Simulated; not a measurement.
# Mg2Ge, response to strain

Start from Mg$_{2}$Ge in the anti-fluorite structure (space group Fm-3m, No. 225).

```xyz
3
Lattice="0.0000 3.2106 3.2106 3.2106 0.0000 3.2106 3.2106 3.2106 0.0000" Properties=species:S:1:pos:R:3 pbc="T T T"
Ge     0.0000     0.0000     0.0000
Mg     1.6053     1.6053     1.6053
Mg     4.8159     4.8159     4.8159
```

Cartesian axes are those of the cell as printed.

Strains are applied to the cell and any free atomic positions relax.

Method: PBE (plane waves to 420 eV, PAW, no spin-orbit coupling).

Notes on the quantities. energy relative to the base: free energy F.

| change | energy relative to the base | band gap | gap character | volume per atom |
|---|---|---|---|---|
| base | 0 meV/atom | 0.17 eV | indirect, Γ → X | 22.06 Å³ |
| isotropic strain −2.96 % | +30 meV/atom | 0.08 eV | indirect, Γ → X | 20.16 Å³ |
| isotropic strain +0.44 % | +0.6 meV/atom | 0.18 eV | indirect, Γ → X | 22.36 Å³ |
| isotropic strain +1.44 % | +6.1 meV/atom | 0.20 eV | indirect, Γ → X | 23.03 Å³ |
| isotropic strain +2.69 % | +20 meV/atom | 0.23 eV | indirect, Γ → X | 23.89 Å³ |
| uniaxial strain ε_xx = −2.40 % | +4.4 meV/atom | zero | – | 21.53 Å³ |
| uniaxial strain ε_xx = −0.52 % | +0.2 meV/atom | 0.13 eV | indirect, Γ → M | 21.95 Å³ |
| uniaxial strain ε_yy = +0.30 % | +0.1 meV/atom | 0.16 eV | indirect, Γ → X | 22.13 Å³ |
| uniaxial strain ε_zz = −3.70 % | +11 meV/atom | zero | – | 21.25 Å³ |
| uniaxial strain ε_zz = +0.77 % | +0.4 meV/atom | 0.15 eV | indirect, Γ → X | 22.23 Å³ |

The mesh was chosen for an insulator and is coarse for the gapless case. Stability against distortions was not tested. All final runs are without spin polarisation. The zero or small gap of Mg2Ge can change with the level of theory. Labels are those of the standard path for the cell's own space group.

The program is a first-principles code.
